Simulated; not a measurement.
The starting structures come from a database of crystals and need not be the phases stable at ambient conditions.

Crystal: SbI$_{3}$ (R-3, not sure to be the ambient phase, 8 atoms a cell, 40.4 Å³ an atom); planes in its conventional cell.

All values below come from PBEsol (plane waves, PAW).

The gap is the functional's own, uncorrected, and κ follows it; spin-orbit coupling is left out. Mid-gap values are interpolated between the computed energies.

| plane | area of the cell (Å²) | mid-gap κ (1/Å) | largest κ in the gap (1/Å) |
|---|---|---|---|
| (101) | 52.9 | 0.19 | 0.19 |
| (001) | 47.3 | (withheld) | (withheld) |

Question: The slowest decay depends on the direction. Supply the withheld values.

Answer: 
- (001), mid-gap κ (1/Å): 0.24
- (001), largest κ in the gap (1/Å): 0.24
